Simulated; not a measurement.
## Response to strain in Ag

Start from Ag in the fcc (Cu type) structure (space group Fm-3m, No. 225; a = 4.1483 Å; relaxed with 0.1 eV smearing).

Strains are applied to the cell and any free atomic positions relax.

All numbers come from PBE (plane waves to 420 eV, PAW, spin-orbit coupling left out).

Candidates:
(a) isotropic strain −1.50 %
(b) isotropic strain +1.00 %
(c) isotropic strain −0.50 %

Notes on the quantities. energy relative to the base: free energy F.

Q: Order them by energy relative to the base, lowest first.

A: (c) isotropic strain −0.50 % (+1.2 meV/atom), (b) isotropic strain +1.00 % (+4.3 meV/atom), (a) isotropic strain −1.50 % (+11 meV/atom)

Whether these cells are dynamically stable was not tested.

The program is a code for electronic structure.
